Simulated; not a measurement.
The reference is Cd in the hcp (Mg type) structure (space group P6_3/mmc, No. 194; a = 2.9619 Å, c = 5.7983 Å; c along the Cartesian z axis).

Computed with plane-wave PAW DFT at the r2SCAN level (unnamed code 500 eV), no spin-orbit coupling.

One change was made to it. Results:

```tsv
quantity	base	after
c/a ratio	1.958	1.648
shortest interatomic distance	2.962 Å	3.333 Å
```

Question: Which change produced these results?
A. Cd → Te
B. Cd → Ta
C. Cd → In
D. Cd → Ga

Answer: C, Cd → In. For comparison, the c/a ratio in the other runs: Cd → Ta gives 1.773; Cd → Te gives 2.531; Cd → Ga gives 1.623.

No phonon test of stability was made. As relaxed here, Te and Ga are hypothetical phases, not in the database extracts checked. For In and Ta in this form, whether it has been made was not checked. The final runs are not spin-polarised. All four kept the space group P6_3/mmc on relaxing, but Te stretched so far along c that it is no longer close-packed. No dispersion term is included. This is not the structure that In has at room temperature and ambient pressure. This is not the structure that Ta has at room temperature and ambient pressure.
